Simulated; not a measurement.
Take ZrN in the rock salt structure (space group Fm-3m, No. 225; a = 4.595 Å; relaxed with 0.1 eV smearing) as the base. Axes: x, y, z lie along the cube axes.

Computed with DFT with PBE, PAW potentials and a 420 eV plane-wave cutoff, no spin-orbit coupling.

Base values:

The shortest interatomic distance is 4.342 bohr.

The change: tensor shear ε_yz = +1.47 % (engineering shear γ = 0.0294), atoms relaxed at fixed cell.

**Question.** Estimate the effect on the stress, energy relative to the base and shortest interatomic distance.

**Answer.** The stress (xx, yy, zz, yz, xz, xy; compression positive) amounts to (0.0, 0.1, 0.1, -3.6, 0.0, 0.0) GPa; the energy increases by 4.0 meV/atom; the shortest interatomic distance stays 4.342 bohr.

The cells carry an imposed strain or load. No phonon test of stability was made. All final runs are without spin polarisation. An odd electron count without spin: ZrN.
